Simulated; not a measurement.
Start from AlAs in the zinc blende structure (space group F-43m, No. 216).

```cif
data_Al4As4
_chemical_formula_sum 'As4 Al4'
_space_group_name_H-M_alt 'F-43m'
_space_group_IT_number 216
_space_group_name_Hall 'F -4 2 3'
_cell_length_a 5.67651
_cell_length_b 5.67651
_cell_length_c 5.67651
_cell_angle_alpha 90.000
_cell_angle_beta 90.000
_cell_angle_gamma 90.000
loop_
_atom_site_label
_atom_site_type_symbol
_atom_site_symmetry_multiplicity
_atom_site_Wyckoff_symbol
_atom_site_fract_x
_atom_site_fract_y
_atom_site_fract_z
_atom_site_occupancy
As1 As 4 c 0.25000 0.25000 0.25000 1
Al1 Al 4 a 0.00000 0.00000 0.00000 1
```
(The calculation used a cell of 2 atoms; values per cell refer to that cell.)

All numbers come from r2SCAN, without spin-orbit coupling, earlier PAW set.

For the base:

- Electron mass: 0.82 mₑ along k, 0.24 mₑ across (at X)
- Hole mass: 0.14, 0.48, 0.48 mₑ (at Γ)

One thing is altered: a hydrostatic pressure of 1.8 GPa.

Task: Predict the new electron mass and hole mass.

Result: The electron mass goes from 0.82 mₑ along k, 0.24 mₑ across (at X) to 0.80 mₑ along k, 0.24 mₑ across (at X); the hole mass (degenerate bands, along [100]) changes from 0.14, 0.48, 0.48 mₑ (at Γ) to 0.15, 0.47, 0.47 mₑ (at Γ).

The levels and masses belong to the bands next to the band gap. Load acts through the strain it causes; cell and atoms are relaxed under it. Effective masses come from finite differences of ±0.01 Å⁻¹. Along k means along the line from Γ to the band edge. Whether these cells are dynamically stable was not tested.
